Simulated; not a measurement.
A geometry from early in the relaxation of the (112) surface of diamond, from a spin-polarised start, 1 pair of surface atoms bonded, no caps (bottom of the slab: built like the top, H on every dangling bond, free).

```yaml
crystal:
  lattice:
    - [5.05093, 0.00000, 0.00000]
    - [0.00000, 6.18611, 0.00000]
    - [0.00000, 0.00000, 27.00000]
  atoms:
    - { symbol: C, position: [0.09351, 0.00000, 0.33866] }
    - { symbol: C, position: [0.40649, 0.00000, 0.33866] }
    - { symbol: C, position: [0.00000, 0.25000, 0.33866] }
    - { symbol: C, position: [0.50000, 0.25000, 0.33866] }
    - { symbol: C, position: [0.25000, 0.33333, 0.36566] }
    - { symbol: C, position: [0.75000, 0.33333, 0.36566] }
    - { symbol: C, position: [0.25000, 0.58333, 0.36566] }
    - { symbol: C, position: [0.75000, 0.58333, 0.36566] }
    - { symbol: C, position: [0.50000, 0.66667, 0.39267] }
    - { symbol: C, position: [0.00000, 0.66667, 0.39267] }
    - { symbol: C, position: [0.50000, 0.91667, 0.39267] }
    - { symbol: C, position: [0.00000, 0.91667, 0.39267] }
    - { symbol: C, position: [0.75000, 0.00000, 0.41967] }
    - { symbol: C, position: [0.25000, 0.00000, 0.41967] }
    - { symbol: C, position: [0.75000, 0.25000, 0.41967] }
    - { symbol: C, position: [0.25000, 0.25000, 0.41967] }
    - { symbol: C, position: [0.00000, 0.33333, 0.44667] }
    - { symbol: C, position: [0.50000, 0.33333, 0.44667] }
    - { symbol: C, position: [0.00000, 0.58333, 0.44667] }
    - { symbol: C, position: [0.50000, 0.58333, 0.44667] }
    - { symbol: C, position: [0.25000, 0.66667, 0.47367] }
    - { symbol: C, position: [0.75000, 0.66667, 0.47367] }
    - { symbol: C, position: [0.25000, 0.91667, 0.47367] }
    - { symbol: C, position: [0.75000, 0.91667, 0.47367] }
    - { symbol: C, position: [0.50000, 0.00000, 0.50067] }
    - { symbol: C, position: [0.00000, 0.00000, 0.50067] }
    - { symbol: C, position: [0.50000, 0.25000, 0.50067] }
    - { symbol: C, position: [0.00000, 0.25000, 0.50067] }
    - { symbol: C, position: [0.75000, 0.33333, 0.52768] }
    - { symbol: C, position: [0.25000, 0.33333, 0.52768] }
    - { symbol: C, position: [0.75000, 0.58333, 0.52768] }
    - { symbol: C, position: [0.25000, 0.58333, 0.52768] }
    - { symbol: C, position: [0.00000, 0.66667, 0.55468] }
    - { symbol: C, position: [0.50000, 0.66667, 0.55468] }
    - { symbol: C, position: [0.00000, 0.91667, 0.55468] }
    - { symbol: C, position: [0.50000, 0.91667, 0.55468] }
    - { symbol: C, position: [0.25000, 0.00000, 0.58168] }
    - { symbol: C, position: [0.75000, 0.00000, 0.58168] }
    - { symbol: C, position: [0.25000, 0.25000, 0.58168] }
    - { symbol: C, position: [0.75000, 0.25000, 0.58168] }
    - { symbol: C, position: [0.50000, 0.33333, 0.60868] }
    - { symbol: C, position: [0.00000, 0.33333, 0.60868] }
    - { symbol: C, position: [0.50000, 0.58333, 0.60868] }
    - { symbol: C, position: [0.00000, 0.58333, 0.60868] }
    - { symbol: C, position: [0.75000, 0.66667, 0.63568] }
    - { symbol: C, position: [0.25000, 0.66667, 0.63568] }
    - { symbol: C, position: [0.75000, 0.91667, 0.63568] }
    - { symbol: C, position: [0.25000, 0.91667, 0.63568] }
    - { symbol: C, position: [0.00000, 0.00000, 0.66268] }
    - { symbol: C, position: [0.50000, 0.00000, 0.66268] }
    - { symbol: C, position: [0.00000, 0.25000, 0.66268] }
    - { symbol: C, position: [0.50000, 0.25000, 0.66268] }
    - { symbol: C, position: [0.25000, 0.33333, 0.68968] }
    - { symbol: C, position: [0.75000, 0.33333, 0.68968] }
    - { symbol: C, position: [0.34351, 0.58333, 0.70079] }
    - { symbol: C, position: [0.65649, 0.58333, 0.67857] }
    - { symbol: H, position: [0.02911, 0.93422, 0.30153] }
    - { symbol: H, position: [0.47090, 0.93422, 0.30153] }
    - { symbol: H, position: [0.00000, 0.31089, 0.29921] }
    - { symbol: H, position: [0.50000, 0.31089, 0.29921] }
    - { symbol: H, position: [0.25000, 0.64422, 0.32621] }
    - { symbol: H, position: [0.75000, 0.64422, 0.32621] }
```

Model: 62-atom slab, 10.8 Å thick at the start with caps and adatoms (thin: gaps and levels are the slab's own), 5x4x1 mesh, Fermi-Dirac 0.025 eV, dipole correction, one frame; no symmetry held; spin-polarised from one start with parallel moments (other orders not tried), no spin-orbit, no U.

**Question.** Which of the free atoms feel forces over three tenths of the largest in PBE, and what are they? Held atoms (counted from 1): 25, 26, 27, 28, 29, 30, 31, 32.

**Answer.** 

```tsv
atom	Fx (eV/Å)	Fy	Fz
C56	-1.18	-8.34	8.18
C55	0.38	-2.48	-6.08
C54	-1.71	4.45	-3.11
C52	-0.20	-2.99	4.11
C53	2.88	3.54	-2.05
C45	0.93	3.27	-2.83
C51	-0.31	0.60	3.68
```
